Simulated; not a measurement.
Data:

```yaml
crystal:
  lattice:
    - [4.53114, 0.00000, 0.00000]
    - [2.26557, 3.92408, 0.00000]
    - [0.00000, 0.00000, 7.09497]
  atoms:
    - { symbol: Pb, position: [0.00000, 0.00000, 0.00000] }
    - { symbol: I, position: [0.33333, 0.33333, 0.26746] }
    - { symbol: I, position: [0.66667, 0.66667, 0.73254] }
```

No spin polarisation.

The values are results of an electronic-structure code, r2SCAN+rVV10, PAW, cutoff 500 eV, without spin-orbit coupling, earlier PAW set, not measurements. k-mesh 8×8×5 (Γ-centred); smearing 0.05 eV (Fermi–Dirac).

Question: Predict the space group and pressure.

Answer: 
- Space group: P-3m1 (No. 164)
- Pressure (mean of the normal stresses, compression positive): 0.13 GPa

The cells carry an imposed strain or load. No phonon test of stability was made. The cell was made from PbI₂ in the CdI2 type structure (space group P-3m1, No. 164) by this change: biaxial strain −0.64 %, plane normal [001], relaxed out of plane.
